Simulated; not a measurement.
System: ZnCl₂ (I-42d, No. 122). Method: PBE (plane waves, PAW).

Run with plane-wave cutoff 500 eV, scalar-relativistic PAW data made under PBE.

Computed at the level's own relaxed cell.

Problem. Estimate the volume per atom, equilibrium lattice constant a and c axis length that the calculation returns.

Solution. 
* **volume per atom**: 29.09 Å³/atom
* **equilibrium lattice constant a**: 5.897 Å
* **c axis length**: 10.037 Å

Note: the volume lies 16 % above that of the published cell.

It cost roughly 4 core-minutes of CPU time.

The program is a first-principles code.
